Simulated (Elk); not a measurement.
**Input and output of a self-consistent single point for KTaO₃ (Pm-3m, 5 atoms in the cell) (Elk)**

Method of the run: Elk with PBEsol, all-electron FP-LAPW, Elk's shipped species files, default APW+lo basis.

This input was run:

```
tasks
  0

xctype
  22

rgkmax
  7.0

stype
  0

swidth
  0.0001

scale
  7.549229101

avec
    1.0000000000    0.0000000000    0.0000000000
    0.0000000000    1.0000000000    0.0000000000
    0.0000000000    0.0000000000    1.0000000000

sppath
  './'

atoms
  3   : nspecies
  'K.in'   : spfname
  1   : natoms; atposl, bfcmt below
  0.5000000000  0.5000000000  0.5000000000    0.0 0.0 0.0
  'Ta.in'   : spfname
  1   : natoms; atposl, bfcmt below
  0.0000000000  0.0000000000  0.0000000000    0.0 0.0 0.0
  'O.in'   : spfname
  3   : natoms; atposl, bfcmt below
  0.0000000000  0.5000000000  0.0000000000    0.0 0.0 0.0
  0.5000000000  0.0000000000  0.0000000000    0.0 0.0 0.0
  0.0000000000  0.0000000000  0.5000000000    0.0 0.0 0.0

ngridk
  6 6 6
```

The program printed (abridged):

```
│ Elk code version 10.2.4 │

All units are atomic (Hartree, Bohr, etc.)

│ Ground-state run starting from atomic densities │

Lattice vectors :
   7.549229101       0.000000000       0.000000000
   0.000000000       7.549229101       0.000000000
   0.000000000       0.000000000       7.549229101

Unit cell volume      :    430.2370589
Brillouin zone volume :   0.5765431133

Muffin-tin inner radius fraction :   0.1000000000E-01

Nuclei treated as point charges

Species :    1 (K)
 parameters loaded from : K.in
 name : potassium
 nuclear charge    :   -19.00000000
 electronic charge :    19.00000000
 atomic mass :    71271.84084
 muffin-tin radius :    2.400000000
 number of radial points in muffin-tin :    497
 atomic positions (lattice), magnetic fields (Cartesian) :
   1 :   0.00000000  0.00000000  0.00000000    0.00000000  0.00000000  0.00000000

Species :    2 (Ta)
 parameters loaded from : Ta.in
 name : tantalum
 nuclear charge    :   -73.00000000
 electronic charge :    73.00000000
 atomic mass :    329847.8433
 muffin-tin radius :    2.267156683
 number of radial points in muffin-tin :    697
 atomic positions (lattice), magnetic fields (Cartesian) :
   1 :   0.50000000  0.50000000  0.50000000    0.00000000  0.00000000  0.00000000

Species :    3 (O)
 parameters loaded from : O.in
 name : oxygen
 nuclear charge    :   -8.000000000
 electronic charge :    8.000000000
 atomic mass :    29165.12202
 muffin-tin radius :    1.457457868
 number of radial points in muffin-tin :    297
 atomic positions (lattice), magnetic fields (Cartesian) :
   1 :   0.50000000  0.00000000  0.50000000    0.00000000  0.00000000  0.00000000
   2 :   0.00000000  0.50000000  0.50000000    0.00000000  0.00000000  0.00000000
   3 :   0.50000000  0.50000000  0.00000000    0.00000000  0.00000000  0.00000000

Total number of atoms per unit cell :    5

Spin treatment :
 spin-unpolarised

Number of Bravais lattice symmetries :   48
   [... lines left out ...]
Maximum (1/2)|G+k|²                   :    7.495737423
Maximum |G| for potential and density :    12.00000000
 potential will be trimmed for |G| > 2 gkmax
Constant for pseudocharge density :    7
Radial integration step length :    4

G-vector grid sizes :     30    30    30
Number of G-vectors :    12533

Maximum angular momentum used for
 APW functions                      :    8
 outer part of muffin-tin           :    6
 inner part of muffin-tin           :    1

Total nuclear charge    :   -116.0000000
Total core charge       :    62.00000000
Total valence charge    :    54.00000000
Total excess charge     :    0.000000000
Total electronic charge :    116.0000000

Effective Wigner radius, rₛ :   0.9602560952

Number of empty states         :   20
Total number of valence states :   47
Total number of core states    :   62

Total number of local-orbitals :   50

Exchange-correlation functional :     22     0     0
 PBEsol, Phys. Rev. Lett. 100, 136406 (2008)
 gradient requirement :    1
 generalised gradient approximation (GGA)

Smearing type :    0
 Gaussian
Smearing width :   0.1000000000E-03
Effective electronic temperature (K) :    31.57750248

Mixing type :    3
 Broyden mixing, J. Phys. A: Math. Gen. 17, L317 (1984)

Kohn-Sham potential initialised from atomic data
│ Self-consistent loop started │
│ Loop number : 1 │
 total energy                :     -16433.8190986
│ Loop number : 2 │
 total energy                :     -16434.5144442
RMS change in Kohn-Sham potential (target) :    1.453033561     (  0.1000000000E-05)
Absolute change in total energy (target)   :   0.6953455914     (  0.1000000000E-03)
│ Loop number : 3 │
 total energy                :     -16434.1118299
RMS change in Kohn-Sham potential (target) :    1.423875275     (  0.1000000000E-05)
Absolute change in total energy (target)   :   0.2287779184     (  0.1000000000E-03)
│ Loop number : 4 │
 total energy                :     -16443.7401841
RMS change in Kohn-Sham potential (target) :   0.6474308919     (  0.1000000000E-05)
Absolute change in total energy (target)   :    9.571159715     (  0.1000000000E-03)
│ Loop number : 5 │
 total energy                :     -16447.9332888
RMS change in Kohn-Sham potential (target) :   0.2178748290     (  0.1000000000E-05)
Absolute change in total energy (target)   :    6.585894661     (  0.1000000000E-03)
   [... lines left out ...]
Absolute change in total energy (target)   :   0.9354545145E-03 (  0.1000000000E-03)
│ Loop number : 14 │
 total energy                :     -16448.2249145
RMS change in Kohn-Sham potential (target) :   0.3082566597E-05 (  0.1000000000E-05)
Absolute change in total energy (target)   :   0.3365270786E-03 (  0.1000000000E-03)
│ Loop number : 15 │
 total energy                :     -16448.2247215
RMS change in Kohn-Sham potential (target) :   0.8018436404E-06 (  0.1000000000E-05)
Absolute change in total energy (target)   :   0.2771836516E-03 (  0.1000000000E-03)
│ Loop number : 16 │
 total energy                :     -16448.2246858
RMS change in Kohn-Sham potential (target) :   0.3333887225E-06 (  0.1000000000E-05)
Absolute change in total energy (target)   :   0.1049438033E-03 (  0.1000000000E-03)
│ Loop number : 17 │
 total energy                :     -16448.2246603
RMS change in Kohn-Sham potential (target) :   0.9564557497E-07 (  0.1000000000E-05)
Absolute change in total energy (target)   :   0.5176598279E-04 (  0.1000000000E-03)
Convergence targets achieved

│ Loop number : 18 │

Energies :
 Fermi                       :     0.203764683524
 sum of eigenvalues          :     -10023.3963813
 electron kinetic            :      18364.9410811
 core electron kinetic       :      17690.1975526
 Coulomb                     :     -34442.5631372
 Coulomb potential           :     -27901.1052790
 nuclear-nuclear             :     -1159.07456467
 electron-nuclear            :     -38665.8718660
 Hartree                     :      5382.38329350
 Madelung                    :     -20492.0104977
 xc potential                :     -487.232183320
 exchange                    :     -363.842988046
 correlation                 :     -6.75961199986
 total energy                :     -16448.2246562

Density of states at Fermi energy :   0.8425361346E-05
 (states/Hartree/unit cell)

Estimated indirect band gap :   0.7711316055E-01
 from k-point     20 to k-point      1
Estimated direct band gap   :   0.1002619774
 at k-point      1

Charges :
 core                        :    62.00000000
 valence                     :    54.00000000
 interstitial                :    8.191071218
 muffin-tins (core leakage)
  species :    1 (K)
   atom    1                 :    17.65458323     (  0.1162978016E-06)
  species :    2 (Ta)
   atom    1                 :    70.01036773     (  0.1174851431E-04)
  species :    3 (O)
   atom    1                 :    6.714659273     (  0.6253698974E-06)
   atom    2                 :    6.714659273     (  0.6253698974E-06)
   atom    3                 :    6.714659273     (  0.6253698974E-06)
 total in muffin-tins        :    107.8089288
 total calculated charge     :    116.0045702
 total charge                :    116.0000000
 error                       :   0.4570190392E-02

│ Self-consistent loop stopped │
```

The run converged in 18 iterations. The count includes the last loop, which Elk runs after its targets are met.

The starting cell comes from a database of computed structures (which also holds hypothetical and non-ambient phases and stackings), without a prior relaxation at this level. Spin-orbit coupling is off. Values depend on the basis (sphere radii, cutoffs, local orbitals), which need not be converged.
